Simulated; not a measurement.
Start from Nb in the bcc (W type) structure (space group Im-3m, No. 229; relaxed with 0.1 eV smearing).

```xyz
1
Lattice="-1.6557 1.6557 1.6557 1.6557 -1.6557 1.6557 1.6557 1.6557 -1.6557" Properties=species:S:1:pos:R:3 pbc="T T T"
Nb     0.0000     0.0000     0.0000
```

Cartesian axes are those of the cell as printed.

Computed with PBE (PAW, no SOC).

For the base:

Pressure: 0.0 GPa

The change: biaxial strain −0.83 %, plane normal [111], relaxed out of plane (Cartesian); in-plane vectors clamped, the third vector and the atoms free.

Predict the new pressure and out-of-plane strain.

The pressure (mean of the normal stresses, compression positive) goes from zero to 0.5 GPa; the out-of-plane strain is +1.38 %.

Stability against distortions was not tested. The final runs are not spin-polarised.
